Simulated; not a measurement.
Functionals compared on two stacked sheets of hydrogen-capped germanene (germanane, GeH; 8 atoms a cell, 10.2 Å from the lowest to the highest atom), a constructed model with H facing H between the sheets, at the in-plane lattice given, in the program (plane waves, PAW). The structure was relaxed with PBE without a dispersion correction, so the spacing between the sheets is not reliable; the other rows are single points on it. Cutoff 420 eV (500 eV for r2SCAN). All three functionals used the mesh 6x6x1.

End structure:

```xyz
8
Lattice="4.0600 0.0000 0.0000 2.0300 3.5161 0.0000 0.0000 0.0000 27.0000" Properties=species:S:1:pos:R:3 pbc="T T T"
Ge     0.0000     0.0000     9.3801
Ge     2.0300     1.1720    10.1196
H      0.0000     0.0000     7.8291
H      2.0300     1.1720    11.6713
Ge     2.0300     1.1720    15.7804
Ge     4.0600     2.3440    16.5199
H      2.0300     1.1720    14.2287
H      4.0600     2.3440    18.0709
```

Set-up: 8 atoms; mesh 6x6x1; 0.025 eV smearing; dipole correction on; all atoms relaxed; held to the start's symmetry, so lower structures may exist; no spin, no spin-orbit, no U.

```tsv
functional	gap of the slab on its k-mesh (eV)	highest filled level below the top vacuum level (eV)	rough cost of the single point
PBE	1.00	4.91	–
r2SCAN	1.31	5.09	about 22 core-seconds (a rough figure)
HSE06	(withheld)	(withheld)	around 5 core-minutes (rough)
```

Fill in the missing entries.


- HSE06, gap of the slab on its k-mesh (eV): 1.73
- HSE06, highest filled level below the top vacuum level (eV): 5.29

The program is a first-principles code.
